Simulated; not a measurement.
Starting geometry of a relaxation of a model of amorphous Sn12Te12O36, as a machine-learned potential (CHGNet) left it. It is a model cell: composition and starting density were chosen by hand, and all elements were melted together.

```
CELL_PARAMETERS angstrom
     10.21620     0.00000     0.00000
      0.00000    10.21620     0.00000
      0.00000     0.00000    10.21620
ATOMIC_POSITIONS crystal
  Sn 0.34500 0.33729 0.17199
  Sn 0.49576 0.34123 0.44890
  Sn 0.74498 0.55954 0.91747
  Sn 0.92933 0.48949 0.24814
  Sn 0.82310 0.18248 0.79194
  Sn 0.44762 0.94638 0.08190
  Sn 0.29943 0.04545 0.44474
  Sn 0.16754 0.37890 0.53490
  Sn 0.83066 0.47825 0.60085
  Sn 0.25891 0.67864 0.27100
  Sn 0.50787 0.99476 0.68004
  Sn 0.17884 0.07145 0.73950
  Te 0.91040 0.77653 0.38869
  Te 0.09145 0.12050 0.10022
  Te 0.45835 0.28783 0.83143
  Te 0.79568 0.89591 0.90485
  Te 0.10463 0.41697 0.90447
  Te 0.61816 0.81309 0.30524
  Te 0.51012 0.61928 0.57408
  Te 0.81281 0.17609 0.47712
  Te 0.03046 0.76601 0.67578
  Te 0.05595 0.82553 0.01276
  Te 0.70984 0.24579 0.13610
  Te 0.39858 0.62697 0.95677
  O  0.05593 0.95861 0.18123
  O  0.22460 0.76875 0.08104
  O  0.13044 0.74701 0.83835
  O  0.43286 0.45064 0.61320
  O  0.45098 0.26977 0.01606
  O  0.93643 0.70015 0.21189
  O  0.30032 0.94455 0.63171
  O  0.36130 0.12137 0.81115
  O  0.27173 0.46338 0.84507
  O  0.52171 0.75369 0.01722
  O  0.14916 0.99798 0.95073
  O  0.85983 0.76630 0.75902
  O  0.17735 0.17511 0.56533
  O  0.54353 0.54822 0.40677
  O  0.37689 0.54284 0.13082
  O  0.80322 0.39472 0.78186
  O  0.69139 0.33135 0.51863
  O  0.83686 0.57358 0.42173
  O  0.74417 0.43150 0.13947
  O  0.30346 0.36834 0.36847
  O  0.84231 0.21670 0.00277
  O  0.60188 0.87057 0.47831
  O  0.26031 0.14778 0.17619
  O  0.52663 0.29543 0.25945
  O  0.15951 0.38117 0.08232
  O  0.62342 0.97572 0.21131
  O  0.99879 0.56615 0.67396
  O  0.67379 0.59769 0.65935
  O  0.42721 0.81270 0.27035
  O  0.83562 0.20681 0.27761
  O  0.09778 0.24224 0.83596
  O  0.93930 0.32046 0.51908
  O  0.01843 0.96543 0.70137
  O  0.61219 0.18200 0.82085
  O  0.46178 0.15782 0.52583
  O  0.53420 0.50968 0.90028
```

Level of theory: PBE, scalar-relativistic without spin-orbit coupling (plane waves to 420 eV, PAW). Sampling: the zone centre alone; Fermi-Dirac width 0.02 eV; no spin polarisation. The cell may change its volume, not its shape.

Neighbours within Sn-Sn 3.06 Å, Sn-Te 3.05 Å, Sn-O 2.62 Å, Te-Te 3.23 Å, Te-O 2.58 Å, O-O 1.58 Å count as bonded. Two cations that share two anions don't count as bonded, nor two that share one unless they lie closer than Sn-Sn 2.97 Å, Sn-Te 2.96 Å, Te-Te 2.95 Å.

Problem. What does the relaxation do?

Solution. The energy falls by 75 meV/atom in 50 steps, and the largest force component goes from 1.08 to 0.024 eV/Å. The calculation finished and met its thresholds. The volume changes by +10.5 %, to 1178.4 Å³ (the energy change holds a step of up to some meV/atom where a fresh plane-wave basis is taken at the new cell). Stress components of up to 0.4 GPa stay. Mean coordination at one set of cut-offs (metal atoms count anions alone where O, N, F or Cl are present): Sn 4.08 to 4.08, Te 3.67 to 3.42, O 2.42 to 2.39. A later run seeded with moments lost them.

Problem. How do the atoms move (Å, apart from the cell's own change and a common shift)?

Solution. 
| atom | dx | dy | dz |
|---|---|---|---|
| O30 | 1.06 | 0.66 | 0.74 |
| O46 | 0.08 | -1.44 | -0.06 |
| Te18 | 1.07 | -0.72 | 0.23 |
| Te13 | 0.42 | 1.19 | 0.00 |
| O35 | 0.82 | 0.85 | -0.45 |
| O53 | -0.98 | 0.55 | 0.46 |
| O25 | 0.82 | -0.28 | -0.81 |
| O41 | -0.59 | -0.96 | 0.24 |
| O59 | -0.37 | -0.50 | -0.85 |
| O50 | 0.15 | -0.84 | 0.63 |
| O26 | -0.36 | -0.93 | 0.19 |
| Sn4 | -0.09 | -0.58 | 0.81 |
| Sn6 | 0.20 | -0.18 | 0.93 |
| O32 | 0.39 | 0.40 | -0.78 |
| O34 | -0.36 | -0.17 | 0.77 |
| O54 | -0.41 | 0.71 | 0.08 |
| O36 | -0.09 | 0.77 | -0.03 |
| O28 | -0.24 | -0.55 | -0.47 |
| Sn11 | -0.23 | 0.20 | -0.69 |
| O38 | 0.23 | -0.70 | -0.14 |
| Te20 | -0.05 | 0.08 | 0.71 |
| Sn7 | -0.63 | -0.14 | -0.30 |
| O52 | -0.35 | -0.62 | -0.04 |
| O49 | 0.04 | -0.55 | -0.42 |
| O51 | -0.30 | 0.58 | 0.15 |
| Te16 | 0.20 | 0.63 | -0.03 |
| Te22 | -0.10 | -0.46 | 0.45 |
| O55 | -0.55 | 0.19 | -0.29 |
| Te14 | 0.32 | -0.06 | -0.55 |
| Te19 | 0.01 | -0.44 | -0.42 |
| O27 | -0.33 | 0.33 | 0.38 |
| Sn2 | -0.10 | -0.48 | -0.35 |
| O33 | -0.20 | -0.34 | -0.43 |
| O56 | -0.49 | 0.29 | 0.05 |
| Te21 | -0.03 | 0.49 | 0.28 |
| O58 | 0.26 | 0.39 | 0.31 |
| Sn5 | 0.11 | 0.43 | 0.32 |
| Sn8 | 0.42 | 0.21 | -0.20 |
| Sn12 | 0.18 | 0.39 | -0.21 |
| Sn9 | -0.01 | 0.41 | 0.23 |
| O57 | 0.17 | 0.41 | 0.13 |
| O45 | 0.27 | 0.33 | 0.12 |
| Sn10 | -0.21 | 0.14 | 0.35 |
| O48 | -0.07 | -0.28 | -0.31 |
| O44 | -0.01 | -0.29 | -0.29 |
| O29 | -0.22 | -0.06 | -0.33 |
| O43 | -0.13 | 0.18 | -0.33 |
| O40 | 0.18 | 0.29 | 0.18 |
| Te24 | 0.02 | -0.09 | 0.37 |
| O39 | -0.03 | -0.38 | 0.01 |
| O37 | 0.00 | 0.34 | -0.08 |
| O60 | 0.12 | 0.26 | 0.20 |
| O31 | -0.13 | 0.24 | -0.20 |
| Te15 | 0.23 | 0.19 | -0.13 |
| Sn1 | 0.01 | -0.22 | -0.23 |
| Sn3 | -0.04 | 0.04 | 0.28 |
| Te23 | 0.05 | 0.24 | -0.12 |
| O42 | -0.06 | -0.02 | 0.16 |
| Te17 | -0.03 | -0.01 | -0.15 |
| O47 | -0.05 | -0.09 | -0.08 |
